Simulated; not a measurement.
For Ge (model structure, started from the beta-W type, Pm-3n, No. 223, 8 atoms in the cell), PBE (PAW) gives:

| Quantity | Value |
|---|---|
| equilibrium lattice constant a | 5.414 Å |
| cohesive energy | 3.35 eV/atom |

Q: What does r²SCAN+rVV10 (plane waves, PAW) give for the same quantities?

A: 
- lattice constant a: 5.340 Å (decreases by 1.4 %)
- cohesive energy: 3.46 eV/atom (rises by 0.11 eV/atom)

Changes are worked out from the printed values.

Unless a cell is named, each level is at its own relaxed cell (PBE 19.84, r²SCAN+rVV10 19.04 Å³/atom).

The program's density-functional and Hartree–Fock values are scalar-relativistic unless marked +SOC, with PAW data made under PBE.

A model structure was made by putting elements into a prototype or built by hand; it is no filed structure, need not be a known phase, and can be a saddle point held by its symmetry.
